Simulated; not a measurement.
Band offset of CsPbBr3/CsSnBr3 (001) on CsPbBr3 by the potential line-up, from a (001) superlattice of 6 unit cells of CsPbBr3 and 4 of CsSnBr3 (both in the cubic perovskite type), in-plane lattice that of CsPbBr3; the cell holds Cs10Br30Pb6Sn4 (CsPbBr3 and CsSnBr3 held in this type, which need not be the stable form; untilted and non-polar, as the cell's symmetry holds it, where a distortion can lie lower). Offsets are the edge of CsSnBr3 less that of CsPbBr3.

Values marked by level come from PBE (plane waves to 420 eV, PAW); HSE06 (plane waves to 420 eV, PAW). Geometries and values that name no level are of the first. Spin–orbit coupling is left out; it lowers the Pb 6p conduction edge of CsPbBr3 strongly, and the Sn 5p one of CsSnBr3 much less. Its k-point mesh 5×5×1, Fermi–Dirac width 0.01 eV. HSE06 ran on meshes of its own (4×4×4); its edges and gaps are taken over the mesh and over extra points off it, mostly where PBE has its edges.

| quantity (eV) | CsPbBr3 | CsSnBr3 |
|---|---|---|
| valence edge over the bulk's mean potential (HSE06) | 0.192 | 0.699 |
| conduction edge over the same (HSE06) | 2.596 | 1.911 |

In the superlattice the mean electrostatic potential energy in CsSnBr3 lies +0.411 eV against that in CsPbBr3 (PBE).

Q: Work out the offsets and the type of alignment without spin–orbit coupling.

A: Valence: 0.699 − (0.192) + (+0.411) = +0.92 eV. Conduction: 1.911 − (2.596) + (+0.411) = -0.27 eV. At this level, without spin–orbit coupling, the junction is type I (straddling). The coupling would lower the conduction edge of CsPbBr3 more than that of CsSnBr3, which can reverse the small conduction offset and make the junction type II (staggered).
